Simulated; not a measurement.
Start from PtSe$_{2}$ in the CdI2 type structure (space group P-3m1, No. 164; a = 3.7352 Å, c = 5.2073 Å; layered, stacked along the Cartesian z axis; relaxed with 0.1 eV smearing). Axes: x lies along a and z along c of the hexagonal cell.

Calculations: r2SCAN+rVV10 (PAW; 500 eV plane waves; spin-orbit coupling left out).

For the base:

| Property | Value |
|---|---|
| Shortest interatomic distance | 2.516 Å |

It is then changed as follows: tensile biaxial strain of 1.31 % in the plane normal to [001], as in epitaxy on a mismatched substrate; the out-of-plane cell vector and the atoms relax.

Predict the new out-of-plane strain, in-plane stress and shortest interatomic distance.

The out-of-plane strain comes out as -2.89 %; the mean in-plane stress (compression positive) comes out as -2.2 GPa; the shortest interatomic distance increases by 0.011 Å (2.516 Å → 2.527 Å).

Whether these cells are dynamically stable was not tested. The final runs are not spin-polarised.
